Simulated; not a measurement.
AlAs under load (space group R3m): band-edge transport data

Consider the following.

```
AlAs
1.0
   -0.06668     2.78901     2.78901
    2.78901    -0.06668     2.78901
    2.78901     2.78901    -0.06668
Al As
1 1
Direct
  0.99801   0.99801   0.99801
  0.25199   0.25199   0.25199
```

Level of theory: r2SCAN with spin-orbit coupling, rigid bands (plane waves, PAW). Condition of this run: uniaxial stress along [111] of 3.6 GPa (compression positive) (the target of the relaxation). Cell: cell and atoms relaxed with PBEsol, then loaded as said.

```
Item                                                                                                                                                           Value
---------------------------------------------------------------------------------------------------------------------------------------  ---------------------------
band gap                                                                                                                                                     1.50 eV
electron conductivity mass (300 K, dilute)                                                                                                                   0.33 mₑ
hole conductivity mass (300 K, dilute)                                                                                                                       0.36 mₑ
effective density of states N_c (300 K)                                                                                                                  1.8e19 cm⁻³
effective density of states N_v (300 K)                                                                                                                  8.6e18 cm⁻³
density-of-states mass, electrons                                                                                                                            0.81 mₑ
density-of-states mass, holes                                                                                                                                0.49 mₑ
Seebeck coefficient, n-type 1e19 cm⁻³, 300 K                                                                                                               -266 μV/K
best n-type power factor at 300 K for τ = 10 fs (best axis; densities from 1e16 to 1e21 cm⁻³ tried, whether or not they can be reached)  8.6 μW/(cm·K²) at 1e20 cm⁻³
Seebeck coefficient, p-type 1e19 cm⁻³, 300 K                                                                                                                221 μV/K
```

Rigid bands; masses and Seebeck coefficients take one relaxation time τ for all states and one kind of carrier; polarons and phonon drag are left out. Geometry: cell and atoms relaxed with PBEsol.
